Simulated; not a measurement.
## Response to strain in MgS

The reference is MgS in the rock salt structure (space group Fm-3m, No. 225; a = 5.1820 Å).

Strains are applied to the cell and any free atomic positions relax.

The values are results of PBEsol, scalar-relativistic without spin-orbit coupling, not measurements.

Notes on the quantities. energy relative to the base: free energy F.

| change | pressure | energy relative to the base | electron mass | smallest direct gap |
|---|---|---|---|---|
| base | 0.00 GPa | 0 meV/atom | 0.53 mₑ along k, 0.29 mₑ across (at X) | 3.69 eV |
| isotropic strain −3.00 % | 8.59 GPa | +38 meV/atom | 0.54 mₑ along k, 0.29 mₑ across (at X) | 4.45 eV |
| isotropic strain −2.00 % | 5.35 GPa | +16 meV/atom | 0.54 mₑ along k, 0.29 mₑ across (at X) | 4.19 eV |
| isotropic strain −1.50 % | 3.88 GPa | +9.0 meV/atom | 0.54 mₑ along k, 0.29 mₑ across (at X) | 4.06 eV |
| isotropic strain −0.50 % | 1.21 GPa | +1.0 meV/atom | 0.53 mₑ along k, 0.29 mₑ across (at X) | 3.81 eV |
| isotropic strain +0.50 % | -1.13 GPa | +0.9 meV/atom | 0.53 mₑ along k, 0.29 mₑ across (at X) | 3.57 eV |
| isotropic strain +1.00 % | -2.19 GPa | +3.7 meV/atom | 0.52 mₑ along k, 0.29 mₑ across (at X) | 3.46 eV |
| isotropic strain +2.00 % | -4.11 GPa | +14 meV/atom | 0.50 mₑ along k, 0.28 mₑ across (at X) | 3.24 eV |
| isotropic strain +2.50 % | -4.98 GPa | +22 meV/atom | 0.52 mₑ along k, 0.29 mₑ across (at X) | 3.13 eV |
| isotropic strain +3.00 % | -5.78 GPa | +31 meV/atom | 0.52 mₑ along k, 0.29 mₑ across (at X) | 3.03 eV |

Effective masses come from finite differences of ±0.01 Å⁻¹, with a numerical scatter of a few hundredths of mₑ: the dip at +2.00 % is not a response to strain. Along k means along the line from Γ to the band edge. Stability against distortions was not tested.
